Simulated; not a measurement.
Reference: TlBr (Pm-3m), r2SCAN+D4 with spin-orbit coupling, rigid bands (plane waves, PAW); axes and stresses refer to this cell.

```yaml
crystal:
  lattice:
    - [3.99142, 0.00000, 0.00000]
    - [0.00000, 3.99142, 0.00000]
    - [0.00000, 0.00000, 3.99142]
  atoms:
    - { symbol: Tl, position: [0.00000, 0.00000, 0.00000] }
    - { symbol: Br, position: [0.50000, 0.50000, 0.50000] }
```

The hole conductivity mass comes out as 0.46 mₑ. The band gap comes out as 1.62 eV and the Seebeck coefficient, p-type 1e19 cm⁻³ is 282 μV/K.

Question: Change: uniaxial stress along [110] of 1 GPa (compression positive). What happens to hole conductivity mass, band gap, Seebeck coefficient, p-type 1e19 cm⁻³?

Answer: hole conductivity mass moves little, to 0.45 mₑ; band gap drops to 1.55 eV; Seebeck coefficient, p-type 1e19 cm⁻³ falls to 272 μV/K.

Question: Change: uniaxial stress along [111] of 1 GPa (compression positive). What happens to hole conductivity mass, band gap, Seebeck coefficient, p-type 1e19 cm⁻³?

Answer: hole conductivity mass moves little, to 0.45 mₑ; band gap moves little, to 1.58 eV; Seebeck coefficient, p-type 1e19 cm⁻³ moves little, to 285 μV/K.

Masses are for dilute carriers at 300 K, harmonic means over directions unless an axis is named. Seebeck coefficients are for the stated density at 300 K, with one relaxation time for all states and whether or not that doping can be reached. Stresses and pressures are the targets of the relaxation.  The structure type is held under load, also where the real crystal would transform.
